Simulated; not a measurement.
Calculation: PBE (plane waves to 420 eV, PAW).

End structure:

```xyz
11
Lattice="3.4900 0.0000 0.0000 0.0000 3.4900 0.0000 0.0000 0.0000 34.5000" Properties=species:S:1:pos:R:3 pbc="T T T"
Li     0.0000     0.0000     8.3340
Li     1.7450     1.7450    10.0870
Li     0.0000     0.0000    11.7199
Li     1.7450     1.7450    13.3856
Li     0.0000     0.0000    15.0649
Li     1.7450     1.7450    16.7250
Li     0.0000     0.0000    18.3852
Li     1.7450     1.7450    20.0644
Li     0.0000     0.0000    21.7301
Li     1.7450     1.7450    23.3630
Li     0.0000     0.0000    25.1160
```

Planar average of the electrostatic potential across the slab, in eV from the Fermi level, for a Li slab with (100) faces (11 atoms a cell, 11 planes), at the in-plane lattice given:

(z (Å), V (eV)): (4.02, 3.02); (4.31, 3.02); (4.60, 3.01); (4.89, 3.00); (5.17, 2.99); (5.46, 2.97); (5.75, 2.93); (6.04, 2.87); (6.32, 2.76); (6.61, 2.59); (6.90, 2.31); (7.19, 1.87); (7.47, 1.23); (7.76, 0.03); (8.05, -1.64); (8.34, -2.42); (8.62, -1.57); (8.91, -0.02); (9.20, 0.70); (9.49, 0.25); (9.77, -1.14); (10.06, -2.04); (10.35, -1.46); (10.64, -0.14); (10.92, 0.48); (11.21, -0.33); (11.50, -1.63); (11.79, -2.01); (12.07, -0.99); (12.36, 0.31); (12.65, 0.52); (12.94, -0.56); (13.22, -1.82); (13.51, -1.91); (13.80, -0.72); (14.09, 0.47); (14.37, 0.44); (14.66, -0.77); (14.95, -1.94); (15.24, -1.79); (15.52, -0.51); (15.81, 0.51); (16.10, 0.21); (16.39, -1.11); (16.67, -2.06); (16.96, -1.56); (17.25, -0.20); (17.54, 0.56); (17.82, -0.04); (18.11, -1.40); (18.40, -2.07); (18.69, -1.25); (18.97, 0.12); (19.26, 0.60); (19.55, -0.23); (19.84, -1.59); (20.12, -2.04); (20.41, -1.05); (20.70, 0.28); (20.99, 0.54); (21.27, -0.50); (21.56, -1.78); (21.85, -1.93); (22.14, -0.80); (22.42, 0.35); (22.71, 0.23); (23.00, -1.02); (23.29, -2.01); (23.57, -1.58); (23.86, -0.20); (24.15, 0.70); (24.44, 0.40); (24.72, -1.03); (25.01, -2.29); (25.30, -2.07); (25.59, -0.57); (25.87, 0.93); (26.16, 1.67); (26.45, 2.18); (26.74, 2.51); (27.02, 2.71); (27.31, 2.84); (27.60, 2.92); (27.89, 2.96); (28.17, 2.99); (28.46, 3.00); (28.75, 3.01); (29.04, 3.02); (29.32, 3.02); (29.61, 3.02)

Slab: 11 atoms; k 9x9x1, smearing 0.1 eV, dipole-corrected; all atoms relaxed; start symmetry kept, larger cells not searched; no spin, no spin-orbit, no U.

The vacuum level lies 3.02 eV above the Fermi level over the top face and 3.02 eV above it under the bottom face.
